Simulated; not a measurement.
**A computed series for GaN: pressure series**

The parent structure is GaN in the wurtzite structure (space group P6_3mc, No. 186; a = 3.152 Å, c = 5.138 Å).

Cell and atoms are relaxed at each pressure.

Method: LDA (PAW, no SOC).

Candidates:
(a) pressure −1 GPa
(b) pressure 0.9 GPa
(c) pressure 9 GPa
(d) pressure −2 GPa
(e) pressure 15 GPa

For the base:

```
Quantity   Result
--------  -------
Band gap  2.13 eV
```

Task: Order them by band gap, lowest first.

Result: (d) pressure −2 GPa (2.06 eV), (a) pressure −1 GPa (2.10 eV), (b) pressure 0.9 GPa (2.16 eV), (c) pressure 9 GPa (2.40 eV), (e) pressure 15 GPa (2.56 eV)

Load acts through the strain it causes; cell and atoms are relaxed under it. No phonon test of stability was made. Wurtzite GaN turns to the denser rock-salt phase only at pressures well above those listed here; that phase was not computed.
